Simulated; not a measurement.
RuAl2 (Fddd, No. 70, 6 atoms in the cell; start mp-10910): band gap by level of theory

No measured value is used here.

```json
[
 {"level (code)": "PBEsol", "value (eV)": "0.08", "cell (Å³/atom)": "13.70"},
 {"level (code)": "PBEsol+SOC", "value (eV)": "___", "cell (Å³/atom)": "13.70"},
 {"level (code)": "r²SCAN+SOC", "value (eV)": "0.16 (indirect)", "cell (Å³/atom)": "13.70"}
]
```

Q: What belongs in the gaps?

A: 
- PBEsol+SOC, value (eV): 0.07 (indirect)

Computed values are for a static lattice. Spin–orbit coupling is included only where a level's name says +SOC; with heavier elements it mostly lowers gaps and can invert bands. A gap of zero means that the bands touch or overlap; how far they overlap is not shown.  PBEsol: the gap is read on the k mesh or supercell of the run alone and can be too large. PBEsol: the relaxation could not lower the start's symmetry, so the cell can be a saddle point above a distorted one. Values are at the PBEsol cell; PBEsol at the level's own relaxed cell. Cutoffs and k meshes differ between the levels. The program's density-functional and Hartree–Fock values are scalar-relativistic unless marked +SOC, with PAW data made under PBE.

A start named mp-… is a Materials Project structure, which need not be a measured phase.
